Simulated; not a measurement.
Consider a 20-atom cell of (Li,Ag)NbO3 started in the LiNbO3 type structure, site fractions Li 0.250, Ag 0.750, short-range order -0.33 in the first shell of the mixed sites (0 is random, a negative value favours unlike neighbours), space group P1 at the end. Its start:

```
CELL_PARAMETERS angstrom
      2.76551    -4.79625    -0.00548
      2.77018     1.60723     4.75140
     -5.54041    -3.19713     4.74600
ATOMIC_POSITIONS crystal
  Ag 0.99863 0.49563 0.74333
  Li 0.50452 0.90575 0.19919
  Ag 0.00021 0.49279 0.24891
  Ag 0.50001 0.98813 0.74238
  Nb 0.00111 0.99633 0.99989
  Nb 0.50004 0.50221 0.49987
  Nb 0.99981 0.00074 0.49241
  Nb 0.50062 0.48779 0.00264
  O  0.71774 0.25271 0.54952
  O  0.22408 0.74808 0.05740
  O  0.21271 0.31598 0.48131
  O  0.70948 0.81805 0.98915
  O  0.06930 0.02871 0.76578
  O  0.56706 0.54739 0.26318
  O  0.77719 0.75175 0.55228
  O  0.29765 0.22941 0.06069
  O  0.28443 0.82006 0.47057
  O  0.79570 0.31908 0.98315
  O  0.91061 0.03141 0.26275
  O  0.42909 0.53119 0.76720
```

Values marked by level come from PBE (plane waves to 420 eV, PAW); HSE06 (plane waves to 420 eV, PAW). Geometries and values that name no level are of the first. No spin–orbit coupling; the runs are not spin-polarised; PBE gaps are too small against experiment. Its k-point mesh 4×4×3, Fermi–Dirac width 0.01 eV. HSE06 ran on meshes of its own (3×3×2); its edges and gaps are taken over the mesh and over extra points off it, mostly where PBE has its edges.

### Question
Predict the alloy's volume, bond lengths and gap.

### Answer
- volume per atom = 12.40 Å³
- Ag–Nb distances (neighbouring cations, not bonded) = 3.434 Å on average, from 3.354 to 3.648 (24)
- Nb–O bonds = 2.032 Å on average, from 1.873 to 2.225 (24)
- Ag–O bonds = 2.398 Å on average, from 2.376 to 2.428 (9)
- Li–Nb distances (neighbouring cations, not bonded) = 3.159 Å on average, from 2.954 to 3.241 (4)
- PBE gap over the mesh and a search of the zone = 2.21 eV
- HSE06 gap (3×3×2 mesh) = 3.59 eV
